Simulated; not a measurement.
The parent structure is WGe₂ (space group Fm-3m, No. 225; a = 6.0781 Å; a hypothetical phase, not in the database extracts checked).

The values are results of plane-wave PAW DFT at the r2SCAN level (unnamed code 500 eV), no SOC, not measurements.

One change was made to it. Results:

```json
[
 {"quantity": "volume per atom", "base": "18.71 Å³", "after": "17.39 Å³"},
 {"quantity": "band gap", "base": "zero", "after": "zero"}
]
```

Task: What was done to the base?
A) Ge → Pb
B) Ge → Si
C) Ge → Os

Result: C, Ge → Os. For comparison, the volume per atom in the other runs: Ge → Pb gives 26.08 Å³; Ge → Si gives 16.72 Å³.

No phonon test of stability was made. As relaxed here, Os2W, Pb2W and WSi2 are hypothetical phases, not in the database extracts checked. All final runs are without spin polarisation. WGe2, Pb2W and WSi2 have a high density of states at the Fermi level and may be magnetic at this level.
